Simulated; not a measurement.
## AgCl, response to strain

Take AgCl in the rock salt structure (space group Fm-3m, No. 225; a = 5.6115 Å) as the base. Axes: x, y, z lie along the cube axes.

Strains are applied to the cell and any free atomic positions relax; under biaxial strain the out-of-plane vector relaxes too.

All numbers come from PBE/PAW, no SOC.

```tsv
case	ratio −ε⊥/ε∥	gap character	smallest direct gap
base	–	–	2.88 eV
biaxial strain −2.50 %, plane normal [111], relaxed out of plane	1.49	indirect, L → Γ	2.92 eV
biaxial strain −1.67 %, plane normal [111], relaxed out of plane	1.49	indirect, L → Γ	2.92 eV
biaxial strain −1.25 %, plane normal [111], relaxed out of plane	1.49	indirect, L → Γ	2.91 eV
biaxial strain −0.83 %, plane normal [111], relaxed out of plane	1.50	indirect, L → Γ	2.91 eV
biaxial strain +0.42 %, plane normal [111], relaxed out of plane	–	indirect, T → Γ	2.87 eV
biaxial strain +0.83 %, plane normal [111], relaxed out of plane	1.51	indirect, T → Γ	2.86 eV
biaxial strain +1.25 %, plane normal [111], relaxed out of plane	1.51	indirect, T → Γ	___
biaxial strain +1.67 %, plane normal [111], relaxed out of plane	1.50	indirect, T → Γ	2.82 eV
biaxial strain +2.08 %, plane normal [111], relaxed out of plane	1.51	indirect, T → Γ	2.80 eV
```

### Question
Fill in the withheld entries from the trend.

### Answer

- biaxial strain +1.25 %, plane normal [111], relaxed out of plane, smallest direct gap: 2.84 eV

No phonon test of stability was made. k-point labels follow each cell's own Brillouin zone.
